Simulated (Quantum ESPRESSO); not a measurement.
# Worked example: self-consistent single point of ZrNbO4 (C2/c, 12 atoms in the cell) in Quantum ESPRESSO

Level of theory: PBEsol, GBRV 1.5 ultrasoft (PBESOL) pseudopotentials (plane waves; Quantum ESPRESSO 7.5).

The input file:

```fortran
&CONTROL
   calculation = 'scf',
   prefix = 'scf',
   outdir = './out',
   pseudo_dir = './',
   tprnfor = .true.,
   tstress = .true.,
/
&SYSTEM
   ibrav = 0,
   nat = 12,
   ntyp = 3,
   ecutwfc = 40,
   ecutrho = 320,
   occupations = 'smearing',
   smearing = 'methfessel-paxton',
   degauss = 0.0036749,
   nspin = 2,
   starting_magnetization(2) = 0.077,
/
&ELECTRONS
   conv_thr = 1.0e-11,
   mixing_beta = 0.3,
/
ATOMIC_SPECIES
Zr    91.2240  zr_pbesol_v1.uspp.F.UPF
Nb    92.9064  nb_pbesol_v1.uspp.F.UPF
O     15.9990  o_pbesol_v1.2.uspp.F.UPF
ATOMIC_POSITIONS {crystal}
Zr    0.368440000    0.631560000    0.750000000
Zr    0.631560000    0.368440000    0.250000000
Nb    0.897000000    0.103000000    0.750000000
Nb    0.103000000    0.897000000    0.250000000
O     0.709200000    0.770180000    0.258590000
O     0.290800000    0.229820000    0.741410000
O     0.229820000    0.290800000    0.241410000
O     0.770180000    0.709200000    0.758590000
O     0.044070000    0.616730000    0.354680000
O     0.955930000    0.383270000    0.645320000
O     0.383270000    0.955930000    0.145320000
O     0.616730000    0.044070000    0.854680000
K_POINTS {automatic}
4 4 5  0 0 0
CELL_PARAMETERS {angstrom}
   3.477261000    -5.321843000     0.000000000
   3.477261000     5.321843000     0.000000000
  -3.471809000     0.000000000     3.794089000
```

Output, abridged:

```
     Message from routine setup:
     using ibrav=0 with symmetry is DISCOURAGED, use correct ibrav instead
     G-vector sticks info
     --------------------
     sticks:   dense  smooth     PW     G-vecs:    dense   smooth      PW
     Sum        3361    1691    517                91597    32403    5427

     bravais-lattice index     =            0
     lattice parameter (alat)  =      12.0133  a.u.
     unit-cell volume          =     947.6183 (a.u.)^3
     number of atoms/cell      =           12
     number of atomic types    =            3
     number of electrons       =        98.00
     number of Kohn-Sham states=           59
     kinetic-energy cutoff     =      40.0000  Ry
     charge density cutoff     =     320.0000  Ry
     scf convergence threshold =      1.0E-11
     mixing beta               =       0.3000
     number of iterations used =            8  plain     mixing
     Exchange-correlation= SLA  PW   PSX  PSC
                           (   1   4  10   8   0   0   0)

     crystal axes: (cart. coord. in units of alat)
               a(1) = (   0.546984  -0.837143   0.000000 )
               a(2) = (   0.546984   0.837143   0.000000 )
               a(3) = (  -0.546127   0.000000   0.596822 )

     reciprocal axes: (cart. coord. in units 2 pi/alat)
               b(1) = (  0.914103 -0.597270  0.836457 )
               b(2) = (  0.914103  0.597270  0.836457 )
               b(3) = ( -0.000000  0.000000  1.675541 )

     ./zr_pbesol_v1.uspp.F.UPF
     Pseudo is Ultrasoft + core correction, Zval = 12.0
     Using radial grid of  887 points,  6 beta functions with:
     Q(r) pseudized with  6 coefficients,  rinner =    1.200   1.200   1.200
                                                       1.200   1.200

     ./nb_pbesol_v1.uspp.F.UPF
     Pseudo is Ultrasoft + core correction, Zval = 13.0
     Using radial grid of  887 points,  6 beta functions with:
   [... lines left out ...]
         6        O      tau(   6) = (  -0.1201328  -0.0510490   0.4424900  )
         7        O      tau(   7) = (   0.1529305   0.0510490   0.1440789  )
         8        O      tau(   8) = (   0.3949114  -0.0510490   0.4527434  )
         9        O      tau(   9) = (   0.1677470   0.4793982   0.2116809  )
        10        O      tau(  10) = (   0.3800949  -0.4793982   0.3851414  )
        11        O      tau(  11) = (   0.6531582   0.4793982   0.0867302  )
        12        O      tau(  12) = (  -0.1053163  -0.4793982   0.5100921  )

     number of k points=    27  Methfessel-Paxton smearing, width (Ry)=  0.0037
                       cart. coord. in units 2pi/alat
        k(    1) = (   0.0000000   0.0000000   0.0000000), wk =   0.0125000
        k(    2) = (   0.0000000   0.0000000   0.3351081), wk =   0.0250000
        k(    3) = (   0.0000000   0.0000000   0.6702162), wk =   0.0250000
   [... 24 lines left out ...]

     Dense  grid:    91597 G-vectors     FFT dimensions: (  72,  72,  60)

     Smooth grid:    32403 G-vectors     FFT dimensions: (  50,  50,  40)

     Initial potential from superposition of free atoms

     starting charge      97.9911, renormalised to      98.0000

     negative rho (up, down):  6.128E-02 6.130E-02
     Self-consistent Calculation

     iteration #  1     ecut=    40.00 Ry     beta= 0.30
     Davidson diagonalization with overlap
     ethr =  1.00E-02,  avg # of iterations =  2.0

     negative rho (up, down):  6.196E-02 6.202E-02

     total energy              =    -692.15742514 Ry
     estimated scf accuracy    <       5.80371924 Ry

     total magnetization       =     0.31 Bohr mag/cell
     absolute magnetization    =     0.40 Bohr mag/cell

     iteration #  2     ecut=    40.00 Ry     beta= 0.30
     Davidson diagonalization with overlap
     ethr =  5.92E-03,  avg # of iterations =  2.0

     negative rho (up, down):  6.290E-02 6.298E-02

     total energy              =    -693.29097039 Ry
     estimated scf accuracy    <       0.39074336 Ry

     total magnetization       =     1.68 Bohr mag/cell
     absolute magnetization    =     1.74 Bohr mag/cell

     iteration #  3     ecut=    40.00 Ry     beta= 0.30
     Davidson diagonalization with overlap
     ethr =  3.99E-04,  avg # of iterations =  3.1

   [... lines left out ...]

     total magnetization       =     1.98 Bohr mag/cell
     absolute magnetization    =     2.08 Bohr mag/cell

     iteration # 18     ecut=    40.00 Ry     beta= 0.30
     Davidson diagonalization with overlap
     ethr =  1.04E-13,  avg # of iterations =  3.2

     negative rho (up, down):  6.504E-02 6.559E-02

     Magnetic moment per site  (integrated on atomic sphere of radius R)
     atom   1 (R=0.140)  charge=  7.6903  magn=  0.0531
     atom   2 (R=0.140)  charge=  7.6903  magn=  0.0531
     atom   3 (R=0.129)  charge=  8.0446  magn=  0.4103
     atom   4 (R=0.129)  charge=  8.0446  magn=  0.4103
     atom   5 (R=0.129)  charge=  5.4702  magn=  0.0095
     atom   6 (R=0.129)  charge=  5.4702  magn=  0.0095
     atom   7 (R=0.129)  charge=  5.4702  magn=  0.0095
     atom   8 (R=0.129)  charge=  5.4702  magn=  0.0095
     atom   9 (R=0.129)  charge=  5.4765  magn=  0.0058
     atom  10 (R=0.129)  charge=  5.4765  magn=  0.0058
     atom  11 (R=0.129)  charge=  5.4765  magn=  0.0058
     atom  12 (R=0.129)  charge=  5.4765  magn=  0.0058
     End of self-consistent calculation

 ------ SPIN UP ------------

          k = 0.0000 0.0000 0.0000 (  4063 PWs)   bands (ev):

   -43.3860 -43.3678 -37.1821 -37.1590 -19.7892 -19.6714 -19.6184 -19.5791
   -19.5581 -19.4807 -15.4305 -15.3824 -15.3296 -15.3202 -15.2340 -15.1378
    -7.1065  -5.9409  -5.6555  -5.6502  -5.4889  -5.3770  -5.3162  -5.2163
     5.5340   5.5883   5.8653   5.8689   5.8782   5.9116   6.6524   6.8336
     7.7570   7.9103   7.9380   8.1382   8.1416   8.1947   8.2949   8.8910
     9.0357   9.1265   9.1514   9.3418   9.7015   9.9210   9.9715  10.2281
    13.6565  13.6626  13.8352  14.4311  14.7561  14.8976  14.9907  15.2471
    15.8539  15.8958  16.4217

          k = 0.0000 0.0000 0.3351 (  4039 PWs)   bands (ev):

   -43.3842 -43.3695 -37.1799 -37.1612 -19.7829 -19.6915 -19.6175 -19.5660
   -19.5560 -19.4836 -15.4376 -15.3861 -15.3370 -15.3022 -15.2401 -15.1436
    -6.8344  -5.8964  -5.8657  -5.8574  -5.4864  -5.3833  -5.3300  -5.1369
     5.3745   5.7039   5.8314   6.1345   6.2811   6.5038   6.8155   7.0357
     7.2631   7.2661   7.6234   7.9559   8.0423   8.5846   8.7482   8.8305
     8.8346   9.0903   9.1160   9.4041   9.4041   9.8326   9.9394  10.0296
    13.4324  13.7550  14.2881  14.3227  14.7683  14.9095  15.0040  15.1991
    15.6550  15.9152  16.1894

   [... 25 blocks of this kind left out ...]

 ------ SPIN DOWN ----------

          k = 0.0000 0.0000 0.0000 (  4063 PWs)   bands (ev):

   -42.9034 -42.8850 -37.1202 -37.0971 -19.4831 -19.3487 -18.9708 -18.9504
   -18.9301 -18.8046 -15.3667 -15.3151 -15.2462 -15.2443 -15.1538 -15.0749
    -7.0731  -5.9104  -5.6254  -5.6175  -5.4563  -5.3493  -5.2911  -5.1957
     5.6760   5.6846   5.9383   5.9702   6.0101   6.0274   6.7273   6.8838
     7.8011   7.9607   8.0033   8.2068   8.2514   8.3258   8.3542   8.9688
     9.0757   9.1967   9.2447   9.3803   9.7561   9.9419  10.0147  10.2355
    14.2246  14.4953  14.6786  15.0540  15.0571  15.1675  15.1999  15.4666
    15.9754  16.0585  16.5747

          k = 0.0000 0.0000 0.3351 (  4039 PWs)   bands (ev):

   -42.9016 -42.8867 -37.1180 -37.0993 -19.4731 -19.3645 -18.9792 -18.9382
   [... lines left out ...]
     the Fermi energy is    13.9235 ev
!    total energy              =    -693.36369092 Ry
     total magnetization       =     1.98 Bohr mag/cell
     absolute magnetization    =     2.08 Bohr mag/cell
   [... lines left out ...]

     Forces acting on atoms (cartesian axes, Ry/au):

     atom    1 type  1   force =     0.00000000    0.00490784    0.00000000
     atom    2 type  1   force =     0.00000000   -0.00490784    0.00000000
     atom    3 type  2   force =     0.00000000   -0.00820623    0.00000000
     atom    4 type  2   force =     0.00000000    0.00820623    0.00000000
     atom    5 type  3   force =     0.00167452    0.00044589    0.00922479
     atom    6 type  3   force =    -0.00167452   -0.00044589   -0.00922479
     atom    7 type  3   force =    -0.00167452    0.00044589   -0.00922479
     atom    8 type  3   force =     0.00167452   -0.00044589    0.00922479
     atom    9 type  3   force =     0.00680309    0.00859516   -0.00136089
     atom   10 type  3   force =    -0.00680309   -0.00859516    0.00136089
     atom   11 type  3   force =    -0.00680309    0.00859516    0.00136089
     atom   12 type  3   force =     0.00680309   -0.00859516   -0.00136089

     Total force =     0.031989     Total SCF correction =     0.000003

     negative rho (up, down):  6.504E-02 6.559E-02
          total   stress  (Ry/bohr**3)                   (kbar)     P=     -109.19
  -0.00078610   0.00000000   0.00003592         -115.64        0.00        5.28
   0.00000000  -0.00071232   0.00000000            0.00     -104.79        0.00
   0.00003592  -0.00000000  -0.00072839            5.28       -0.00     -107.15

   JOB DONE.
```

The run converged in 18 iterations.

The starting cell comes from a database of computed structures (which also holds hypothetical and non-ambient phases and stackings), without a prior relaxation at this level. Its lattice was rescaled by a random factor within 2.5 % of one. The magnetic order is the one reached from the typed start; others were not searched systematically. With a pressure of about -11 GPa the cell is away from its equilibrium volume at this level.

Cost on one core of a shared machine: roughly 10 min.
